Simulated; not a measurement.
Consider Ca(OH)2 (space group P-3m1, No. 164; a = 3.561 Å, c = 4.768 Å; layered).

Levels (PAW): PBEsol (420 eV, no spin-orbit coupling); HSE06 (420 eV, scalar-relativistic without spin-orbit coupling).

Its gap is 4.19 eV with PBEsol and 6.11 eV with HSE06.

Modification: a hydrostatic pressure of 7.5 GPa.

With PBEsol the gap becomes 4.75 eV.

**Question.** If the HSE06 correction stayed the same, what would the HSE06 gap be, and what does the HSE06 run give?

**Answer.** A rigid correction of +1.92 eV gives 6.67 eV. The HSE06 run gives 6.71 eV, so the correction itself changes by +0.04 eV.

Single points use the geometry relaxed with PBEsol. Load acts through the strain it causes; cell and atoms are relaxed under it. Whether these cells are dynamically stable was not tested. No other phases were tried under pressure. No dispersion term is included in the PBEsol runs.
